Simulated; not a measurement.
## A computed series for HfC: response to strain

Consider HfC in the rock salt structure (space group Fm-3m, No. 225; a = 4.651 Å; relaxed with 0.1 eV smearing). Axes: x, y, z lie along the cube axes.

Strains are applied to the cell and any free atomic positions relax.

The values are results of PBE, no SOC, not measurements.

Notes on the quantities. energy relative to the base: free energy F; pressure: mean of the normal stresses, compression positive.

| variant | energy relative to the base | volume per atom | pressure |
|---|---|---|---|
| base | 0 meV/atom | 12.58 Å³ | 0.0 GPa |
| tensor shear ε_xy = +2.00 % | +11 meV/atom | 12.57 Å³ | 0.1 GPa |
| tensor shear ε_xy = +1.14 % | (withheld) | 12.58 Å³ | 0.0 GPa |
| tensor shear ε_xy = +0.29 % | +0.2 meV/atom | 12.58 Å³ | 0.0 GPa |
| tensor shear ε_xy = +0.86 % | (withheld) | 12.58 Å³ | 0.0 GPa |
| tensor shear ε_xy = +0.57 % | +0.9 meV/atom | 12.58 Å³ | 0.0 GPa |
| tensor shear ε_xy = +1.43 % | (withheld) | 12.58 Å³ | 0.1 GPa |
| tensor shear ε_xy = +1.71 % | (withheld) | 12.57 Å³ | 0.1 GPa |

Question: Complete the table.

Answer: 
- tensor shear ε_xy = +1.14 %, energy relative to the base: +3.5 meV/atom
- tensor shear ε_xy = +0.86 %, energy relative to the base: +2.0 meV/atom
- tensor shear ε_xy = +1.43 %, energy relative to the base: +5.5 meV/atom
- tensor shear ε_xy = +1.71 %, energy relative to the base: +7.9 meV/atom

Whether these cells are dynamically stable was not tested. All final runs are without spin polarisation.
